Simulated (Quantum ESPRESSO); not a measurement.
## Worked example: self-consistent single point of Si₂Mo (I4/mmm, 3 atoms in the cell) in Quantum ESPRESSO

Level of theory: PBE, PSlibrary ultrasoft (PBE) pseudopotentials (plane waves; Quantum ESPRESSO).

Input as run:

```fortran
&control
  calculation = 'scf'
  prefix = 'scf'
  outdir = './out'
  pseudo_dir = './'
  tprnfor = .true.
  tstress = .true.
/
&system
  ibrav = 0
  nat = 3
  ntyp = 2
  ecutwfc = 55
  ecutrho = 330
  occupations = 'smearing'
  smearing = 'marzari-vanderbilt'
  degauss = 0.0073499
/
&electrons
  conv_thr = 1.0e-11
/
ATOMIC_SPECIES
Si    28.0850  Si.pbe-n-rrkjus_psl.1.0.0.UPF
Mo    95.9500  Mo.pbe-spn-rrkjus_psl.1.0.0.UPF
ATOMIC_POSITIONS crystal
Si    0.6645700000    0.6645700000    0.0000000000
Si    0.3354300000    0.3354300000    0.0000000000
Mo    0.0000000000    0.0000000000    0.0000000000
K_POINTS automatic
10 10 10  1 1 1
CELL_PARAMETERS bohr
  -3.0754234432     3.0754234432     7.5019160278
   3.0754234432    -3.0754234432     7.5019160278
   3.0754234432     3.0754234432    -7.5019160278
```

Log, with long lists cut:

```
     file Mo.pbe-spn-rrkjus_psl.1.0.0.UPF: wavefunction(s)  4S renormalized
     Message from routine setup:
     using ibrav=0 with symmetry is DISCOURAGED, use correct ibrav instead
     G-vector sticks info
     --------------------
     sticks:   dense  smooth     PW     G-vecs:    dense   smooth      PW
     Sum        1719    1147    367                28731    15639    2873

     bravais-lattice index     =            0
     lattice parameter (alat)  =       8.6715  a.u.
     unit-cell volume          =     283.8194 (a.u.)^3
     number of atoms/cell      =            3
     number of atomic types    =            2
     number of electrons       =        22.00
     number of Kohn-Sham states=           15
     kinetic-energy cutoff     =      55.0000  Ry
     charge density cutoff     =     330.0000  Ry
     scf convergence threshold =      1.0E-11
     mixing beta               =       0.7000
     number of iterations used =            8  plain     mixing
     Exchange-correlation= PBE
                           (   1   4   3   4   0   0   0)

     crystal axes: (cart. coord. in units of alat)
               a(1) = (  -0.354658   0.354658   0.865122 )
               a(2) = (   0.354658  -0.354658   0.865122 )
               a(3) = (   0.354658   0.354658  -0.865122 )

     reciprocal axes: (cart. coord. in units 2 pi/alat)
               b(1) = (  0.000000  1.409809  0.577953 )
               b(2) = (  1.409809  0.000000  0.577953 )
               b(3) = (  1.409809  1.409809  0.000000 )

     ./Si.pbe-n-rrkjus_psl.1.0.0.UPF
     Pseudo is Ultrasoft + core correction, Zval =  4.0
     Using radial grid of 1141 points,  6 beta functions with:
     Q(r) pseudized with 0 coefficients

     ./Mo.pbe-spn-rrkjus_psl.1.0.0.UPF
     Pseudo is Ultrasoft + core correction, Zval = 14.0
     Using radial grid of 1229 points,  6 beta functions with:
     Q(r) pseudized with 0 coefficients

     atomic species   valence    mass     pseudopotential
     Si                4.00    28.08500     Si( 1.00)
     Mo               14.00    95.95000     Mo( 1.00)

     16 Sym. Ops., with inversion, found

   Cartesian axes

     site n.     atom                  positions (alat units)
         1        Si     tau(   1) = (   0.0000000   0.0000000   1.1498677  )
         2        Si     tau(   2) = (   0.0000000   0.0000000   0.5803754  )
         3        Mo     tau(   3) = (   0.0000000   0.0000000   0.0000000  )

     number of k points=    99  Marzari-Vanderbilt smearing, width (Ry)=  0.0073
                       cart. coord. in units 2pi/alat
        k(    1) = (   0.1409809   0.1409809   0.0577953), wk =   0.0160000
        k(    2) = (   0.2819617   0.2819617   0.0577953), wk =   0.0160000
        k(    3) = (   0.4229426   0.4229426   0.0577953), wk =   0.0160000
   [... 96 lines left out ...]

     Dense  grid:    28731 G-vectors     FFT dimensions: (  54,  54,  54)

     Smooth grid:    15639 G-vectors     FFT dimensions: (  45,  45,  45)

     Initial potential from superposition of free atoms

     starting charge      21.9980, renormalised to      22.0000

     Self-consistent Calculation

     iteration #  1     ecut=    55.00 Ry     beta= 0.70
     Davidson diagonalization with overlap
     ethr =  1.00E-02,  avg # of iterations =  3.2

     Threshold (ethr) on eigenvalues was too large:
     Diagonalizing with lowered threshold

     Davidson diagonalization with overlap
     ethr =  3.23E-04,  avg # of iterations =  2.9

     total energy              =    -162.44113996 Ry
     estimated scf accuracy    <       0.06527162 Ry

     iteration #  2     ecut=    55.00 Ry     beta= 0.70
     Davidson diagonalization with overlap
     ethr =  2.97E-04,  avg # of iterations =  3.2

     total energy              =    -162.43383032 Ry
     estimated scf accuracy    <       0.12198251 Ry

     iteration #  3     ecut=    55.00 Ry     beta= 0.70
     Davidson diagonalization with overlap
     ethr =  2.97E-04,  avg # of iterations =  2.1

     total energy              =    -162.46006713 Ry
     estimated scf accuracy    <       0.00717033 Ry

   [... 6 blocks of this kind left out ...]

     iteration # 10     ecut=    55.00 Ry     beta= 0.70
     Davidson diagonalization with overlap
     c_bands:  1 eigenvalues not converged
     ethr =  1.42E-13,  avg # of iterations =  4.9

     total energy              =    -162.46113639 Ry
     estimated scf accuracy    <          1.2E-11 Ry

     iteration # 11     ecut=    55.00 Ry     beta= 0.70
     Davidson diagonalization with overlap
     ethr =  1.00E-13,  avg # of iterations =  1.3

     End of self-consistent calculation

          k = 0.1410 0.1410 0.0578 (  1966 PWs)   bands (ev):

   -45.5431 -19.6704 -19.6418 -19.6392   2.4798   9.2112  11.2187  12.0478
    12.4954  13.5354  14.5715  17.3130  18.3324  18.4593  19.0519

          k = 0.2820 0.2820 0.0578 (  1950 PWs)   bands (ev):

   -45.5357 -19.6909 -19.6839 -19.6602   3.3194   9.5728  10.6699  10.8538
    12.7119  12.9332  13.8678  17.3817  18.4321  18.4740  19.2179

   [... 97 blocks of this kind left out ...]

     the Fermi energy is    15.1647 ev

!    total energy              =    -162.46113639 Ry
     estimated scf accuracy    <          7.0E-13 Ry
     smearing contrib. (-TS)   =      -0.00000909 Ry
     internal energy E=F+TS    =    -162.46112730 Ry

     The total energy is F=E-TS. E is the sum of the following terms:
     one-electron contribution =     -37.50918246 Ry
     hartree contribution      =      30.67412488 Ry
     xc contribution           =     -32.01962985 Ry
     ewald contribution        =    -123.60643987 Ry

     convergence has been achieved in  11 iterations

     Forces acting on atoms (cartesian axes, Ry/au):

     atom    1 type  1   force =     0.00000000    0.00000000   -0.00166760
     atom    2 type  1   force =     0.00000000    0.00000000    0.00166760
     atom    3 type  2   force =    -0.00000000    0.00000000   -0.00000000

     Total force =     0.002358     Total SCF correction =     0.000000

          total   stress  (Ry/bohr**3)                   (kbar)     P=      -64.61
  -0.00044354   0.00000000   0.00000000          -65.25        0.00        0.00
   0.00000000  -0.00044354   0.00000000            0.00      -65.25        0.00
   0.00000000  -0.00000000  -0.00043054            0.00       -0.00      -63.33

   JOB DONE.
```

The run converged in 11 iterations.

The starting cell comes from a database of computed structures (which also holds hypothetical and non-ambient phases and stackings), without a prior relaxation at this level. Its lattice was rescaled by a random factor within 2.5 % of one. Spin polarisation is off. With a pressure of about -6 GPa the cell is away from its equilibrium volume at this level.

Cost on one core of a shared machine: roughly 2 min.
